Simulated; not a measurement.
Cell and atoms of amorphous Al28O42Cu:

```
Al28CuO42
1.0
    9.27366     0.00000     0.00000
    0.00000     9.27366     0.00000
    0.00000     0.00000     9.27366
Al O Cu
28 42 1
Direct
  0.87317   0.18126   0.23985
  0.55500   0.59294   0.15400
  0.84261   0.60290   0.92712
  0.50717   0.99199   0.30792
  0.36296   0.82435   0.06843
  0.72813   0.21802   0.91376
  0.96435   0.29702   0.47697
  0.14778   0.78732   0.80951
  0.65847   0.73204   0.45410
  0.20611   0.15078   0.98325
  0.52139   0.67081   0.78127
  0.16922   0.02835   0.28921
  0.56076   0.25802   0.12768
  0.98139   0.84535   0.10742
  0.85037   0.53123   0.23039
  0.39040   0.98879   0.76283
  0.92991   0.01465   0.83196
  0.30037   0.35557   0.24506
  0.64589   0.87884   0.97072
  0.82241   0.97583   0.49940
  0.22567   0.51458   0.95673
  0.43046   0.33501   0.78806
  0.98876   0.65467   0.54153
  0.32562   0.78363   0.50562
  0.74039   0.44504   0.66741
  0.18758   0.66519   0.24792
  0.02680   0.33619   0.81785
  0.23661   0.23140   0.54762
  0.20377   0.49336   0.15368
  0.82629   0.15884   0.42756
  0.24465   0.70767   0.95464
  0.54180   0.87524   0.79518
  0.39240   0.69747   0.22923
  0.35957   0.16576   0.68501
  0.53947   0.25004   0.93029
  0.98566   0.67194   0.20993
  0.18170   0.86123   0.17799
  0.30536   0.36120   0.43096
  0.71227   0.60320   0.77504
  0.03989   0.89370   0.92432
  0.74633   0.50958   0.06856
  0.96796   0.01590   0.20976
  0.31239   0.99795   0.93770
  0.02019   0.49882   0.92182
  0.75238   0.03191   0.89885
  0.87951   0.48016   0.53422
  0.46964   0.41849   0.16124
  0.02715   0.68092   0.71934
  0.64449   0.92423   0.42078
  0.52633   0.94378   0.12103
  0.11101   0.14198   0.43313
  0.53259   0.70610   0.99184
  0.02543   0.16659   0.91238
  0.33735   0.95006   0.39447
  0.52005   0.17897   0.29458
  0.39133   0.52450   0.81405
  0.81338   0.78186   0.01187
  0.27066   0.86131   0.67734
  0.16559   0.68376   0.44454
  0.92268   0.00829   0.65092
  0.57211   0.36395   0.65184
  0.74668   0.22048   0.10670
  0.23768   0.17801   0.17102
  0.68057   0.61074   0.30781
  0.08432   0.31619   0.63593
  0.82818   0.32483   0.79216
  0.93867   0.36185   0.28525
  0.49823   0.70149   0.56445
  0.24671   0.32262   0.89915
  0.84686   0.77546   0.49083
  0.54927   0.28238   0.46918
```

The numbers are results of PBE, scalar-relativistic without spin-orbit coupling (plane waves to 420 eV, PAW), not measurements. Neutral PBE cell, which sets pressure and energy (the atoms were relaxed at the zone centre alone): sampling: a 2×2×2 Γ-centred mesh; Fermi-Dirac width 0.02 eV; collinear spin, started from a total moment of 1 μB.

It comes from a melt-quench run on a machine-learned potential (CHGNet), relaxed afterwards by DFT. O atoms were pushed apart under 1.9 Å during the dynamics, to hinder bonds among them. The hot cell started wider than the set density and was brought back towards it in steps. It is the lowest in DFT energy of 2 quenches. It is a model cell: composition and starting density were chosen by hand, and all elements were melted together. No dispersion term was used. Its density started from a set value of 3.19 and ended at 3.10 g/cm³. The simulated quench (nominally 280 K/ps over its main leg) is rapid and tends to freeze in more defects than a deposited or slowly cooled glass has. One small periodic cell is one sample of the glass; other quenches scatter about these values. The volume was free in the relaxation, at fixed shape.

### Question
Give the pressure, the energy against reference phases and the spacing of the highest filled and lowest empty levels.

### Answer

The pressure on a 2×2×2 Γ-centred mesh comes out as -0.01 GPa. The largest force and stress component on that mesh (the relaxation ran on the zone centre alone) is 0.16 eV/Å and 1.6 GPa, the energy relative to corundum + fcc Cu (lowest mix at this level among the phases computed, not always the ambient ones) is 0.218 eV/atom and the gap on a 2×2×2 Γ-centred mesh (PBE) is closed, with a partly filled band at the Fermi level. The net moment comes out as 0.00 μB on that mesh but as 0.74 μB at the zone centre alone, so it depends on the k-point sampling.

### Question
At PBE and the zone centre, how localised are the states just below and above the Fermi level (participation number: the atoms over which a state spreads)?

### Answer
The highest filled state is spread over 53.6 atoms' worth, largest on Cu71, with weights by element (charge in smoothed Voronoi cells) O 0.54, Al 0.39, Cu 0.07. The lowest empty state is spread over 52.4 atoms' worth, largest on Cu71, with weights by element (charge in smoothed Voronoi cells) O 0.54, Al 0.39, Cu 0.07.

The levels at the Fermi energy are partly filled. A closed spacing in one fast-quenched cell at PBE doesn't show the material to be a metal.

Bonds are counted up to Al-Al 2.66 Å, Al-O 2.28 Å, Al-Cu 2.78 Å, O-O 1.58 Å, O-Cu 2.38 Å, Cu-Cu 2.90 Å. Two cations that share two anions don't count as bonded, nor two that share one unless they lie closer than Al-Al 2.59 Å, Al-Cu 2.71 Å, Cu-Cu 2.82 Å.
